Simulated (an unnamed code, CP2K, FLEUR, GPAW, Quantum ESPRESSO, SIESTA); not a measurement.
## NiSb (P1, 4 atoms in the cell) computed with different codes at matched settings

Self-consistent single point, at a second geometry (lattice scaled by 0.98). First geometry:

```
CELL_PARAMETERS angstrom
      3.92967     0.00000     0.00000
     -1.96484     3.40319     0.00000
      0.00000     0.00000     5.11619
ATOMIC_POSITIONS crystal
  Ni 0.99389 0.99685 0.00155
  Ni 0.99827 0.00155 0.50396
  Sb 0.34159 0.66761 0.24963
  Sb 0.66625 0.33399 0.74485
```

Shared settings, as the unnamed code writes them: kpoints.mp_grid.grid = 5 5 4; scf.occupations.method = gaussian; scf.occupations.width = 0.02 Ry. Potentials and cutoffs stand in the table.

| code | model | ΔF from the first geometry (meV/atom) | pressure (GPa) | largest force (eV/Å) | cutoff |
|---|---|---|---|---|---|
| CP2K | PBE, GPW, DZVP-MOLOPT-SR-GTH basis, GTH-PBE potentials (GTH_POTENTIALS) | 77.2 | 17.51 | 0.471 | grid 600 Ry |
| GPAW | PBE, GPAW PAW datasets PBE (gpaw-data 1.0.1) | 53.5 | 13.40 | 0.439 | 800 eV |
| SIESTA | GGA PBE, numerical atomic orbitals DZP, PseudoDojo PBE standard norm-conserving potentials (rewritten from UPF to PSML) | 52.4 | 13.71 | 0.488 | grid 350 Ry |
| unnamed code | PBE, default PAW files | 54.1 | 13.37 | 0.429 | 30.9 Ry |
| Quantum ESPRESSO | PBE, PSlibrary ultrasoft (PBE) pseudopotentials | 55.3 | 13.26 | 0.440 | 50 Ry |
| FLEUR | PBE, all-electron FLAPW (FLEUR), scalar-relativistic valence | – | – | 0.443 | Kmax 3.5 1/bohr |

For Quantum ESPRESSO (by 0.4 GPa) the energy change implies a higher mean pressure, against the two pressures, than for the other programs: a sign of finite-basis (Pulay) stress.

Size of the force on each atom (eV/Å): Sizes of forces hide their directions.

| code | Ni1 | Ni2 | Sb3 | Sb4 |
|---|---|---|---|---|
| CP2K | 0.297 | 0.397 | 0.471 | 0.320 |
| GPAW | 0.291 | 0.338 | 0.439 | 0.301 |
| SIESTA | 0.332 | 0.324 | 0.488 | 0.325 |
| unnamed code | 0.285 | 0.327 | 0.429 | 0.297 |
| Quantum ESPRESSO | 0.292 | 0.335 | 0.440 | 0.300 |
| FLEUR | 0.295 | 0.335 | 0.443 | 0.305 |

A dash marks a value that a program does not give, or that is left out as unsure.

On the unnamed code's run: spin-orbit coupling is off. Spin polarisation is off.

The spread over the programs that give each value: ΔF from the first geometry within 24.8 meV/atom; pressure within 4.25 GPa; largest force within 0.059 eV/Å.

CP2K and SIESTA use small atom-centred bases, whose incompleteness enters pressures, forces and empty levels differently from a plane-wave cutoff. FLEUR treats all electrons, but the usual bases taken here (sphere radii, linearisation, local orbitals, empty states) were not tested for convergence, so the values are no reference for the others. The unnamed code's pressure is given at a fixed set of plane waves, as the other plane-wave codes print theirs; with its correction for the finite basis it is 13.44 GPa. In the pressure, CP2K (by 4.14) lies more than 1 GPa from the median of the plane-wave programs.

The starting cell comes from a database of computed structures (which also holds hypothetical and non-ambient phases and stackings), without a prior relaxation at this level. Its atoms were displaced at random from the sites of space group no. 194. For this run, on top of that: lattice scaled by 0.98.

Left out of this page: Elk (not drawn, or without a comparable value).

Keys are those of the unnamed code.
